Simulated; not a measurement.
Starting structure for the (10-12) surface of WC-type WN in its 1x1 cell (cut with top plane N, bottom plane W), outermost plane spacing 0.84 Å in the ideal cut (one of several cuts of this face).

```yaml
crystal:
  lattice:
    - [2.86804, 0.00000, 0.00000]
    - [0.00000, 5.75347, 0.00000]
    - [0.00000, 0.00000, 27.00000]
  atoms:
    - { symbol: W, position: [0.00000, 0.12726, 0.29889] }
    - { symbol: N, position: [0.50000, 0.37877, 0.32983] }
    - { symbol: W, position: [0.50000, 0.75453, 0.34530] }
    - { symbol: N, position: [0.00000, 0.00604, 0.37624] }
    - { symbol: W, position: [0.00000, 0.38179, 0.39171] }
    - { symbol: N, position: [0.50000, 0.63330, 0.42265] }
    - { symbol: W, position: [0.50000, 0.00905, 0.43812] }
    - { symbol: N, position: [0.00000, 0.26056, 0.46906] }
    - { symbol: W, position: [0.00000, 0.63632, 0.48453] }
    - { symbol: N, position: [0.50000, 0.88782, 0.51547] }
    - { symbol: W, position: [0.50000, 0.26358, 0.53094] }
    - { symbol: N, position: [0.00000, 0.51509, 0.56188] }
    - { symbol: W, position: [0.00000, 0.89084, 0.57735] }
    - { symbol: N, position: [0.50000, 0.14235, 0.60829] }
    - { symbol: W, position: [0.50000, 0.51811, 0.62376] }
    - { symbol: N, position: [0.00000, 0.76961, 0.65470] }
    - { symbol: W, position: [0.00000, 0.14537, 0.67017] }
    - { symbol: N, position: [0.50000, 0.39688, 0.70111] }
```

Computed with PBE (plane waves to 420 eV, PAW).

Slab: 18 atoms, N9W9, 10.9 Å thick at the start; k 13x7x1, smearing 0.1 eV, dipole-corrected; all atoms relaxed; start symmetry kept, larger cells not searched; no spin, no spin-orbit, no U.

Which atoms move most when this structure relaxes, how far, and what energy is gained?

the energy falls by 1.87 eV. Moves over a fifth of the largest (Å, atoms counted from 1):

```json
[
 {"atom": "N18", "Δx": "0.00", "Δy": "-0.32", "Δz": "-0.25"},
 {"atom": "W1", "Δx": "0.00", "Δy": "0.04", "Δz": "0.24"},
 {"atom": "N2", "Δx": "0.00", "Δy": "0.17", "Δz": "0.05"},
 {"atom": "N16", "Δx": "0.00", "Δy": "-0.02", "Δz": "-0.15"},
 {"atom": "W17", "Δx": "0.00", "Δy": "-0.06", "Δz": "-0.11"},
 {"atom": "W15", "Δx": "0.00", "Δy": "0.02", "Δz": "0.09"}
]
```

Path of the relaxation:

| step | E − E_final (eV) | largest force component (eV/Å) |
|---|---|---|
| 1 | 1.870 | 4.026 |
| 2 | 0.359 | 1.701 |
| 3 | 0.038 | 0.400 |
| 4 | 0.010 | 0.208 |
| 6 | 0.001 | 0.047 |
| 7 | 0.000 | 0.021 |
| 8 | 0.000 | 0.024 |
| 9 | 0.000 | 0.002 |
